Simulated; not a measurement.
Response to strain in Sr

Base system: Sr in the fcc (Cu type) structure (space group Fm-3m, No. 225; a = 5.9225 Å).

Strains are applied to the cell and any free atomic positions relax.

Computed with PBEsol/PAW, no spin-orbit coupling.

```csv
isotropic strain (%),pressure (GPa)
-2.5,1.1
-2,0.8
-1.5,0.6
-0.5,0.2
0,0.0
1,-0.3
1.5,-0.5
2.5,?
3,-0.9
```

Q: Fit P = P₀ − Bδ + Cδ² with δ = (1 + ε)³ − 1 to the rows shown and predict the withheld row.

A: Least squares on the printed values gives P₀ = 0.0 GPa, B = 12.3 GPa, C = 28.1 GPa (largest residual 0.0 GPa); this predicts -0.8 GPa, and the run gives -0.8 GPa, in agreement.

Stability against distortions was not tested.
